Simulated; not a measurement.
## Effect of tensor shear ε_yz = −0.90 % on WS2

Consider WS2 in the 2H-MoS2 type structure (space group P6_3/mmc, No. 194; a = 3.154 Å, c = 12.141 Å; layered, stacked along the Cartesian z axis). Axes: x lies along a and z along c of the hexagonal cell.

It is then changed as follows: a pure shear with ε_yz = ε_zy = -0.0090; the atoms relax in the strained cell.

Method: PBE-D3(BJ), without spin-orbit coupling, earlier PAW set. Settings: 12×12×3 k-points, 0.05 eV Fermi–Dirac smearing.

The space group becomes C2/m (No. 12) (base: P6_3/mmc (No. 194)) and the energy goes up by 0.4 meV/atom. The pressure (mean of the normal stresses, compression positive) is nearly the same (0.0 kbar against 0.2 kbar) and the band gap is nearly the same (0.88 eV against 0.89 eV). The gap character is indirect, Γ → k = (1/3, -0.167, 0) in the run's primitive reciprocal basis and the smallest direct gap stays 1.83 eV. The electron mass is 0.45 mₑ along z, 0.54 mₑ across (off the special points) and the hole mass changes from 0.89 mₑ along c, 0.56 mₑ across (at Γ) to 0.88 mₑ along z, 0.55 mₑ across (at Γ). The valence-band top at Γ (three highest levels, from the VBM) remains 0.00, -1.30, -1.42 eV and the largest internal atomic displacement is 0.032 Å. The stress (xx, yy, zz, yz, xz, xy; compression positive) amounts to (0.02, 0.00, 0.05, 0.38, 0.00, 0.00) GPa.

Cost of the whole job for the changed cell (relaxation, final SCF and bands): around 3.0 core-minutes (rough).

Spin-orbit coupling, missing from the scalar runs, can matter with W. Effective masses come from finite differences of ±0.01 Å⁻¹. Whether these cells are dynamically stable was not tested. Labels are those of the standard path for the cell's own space group.
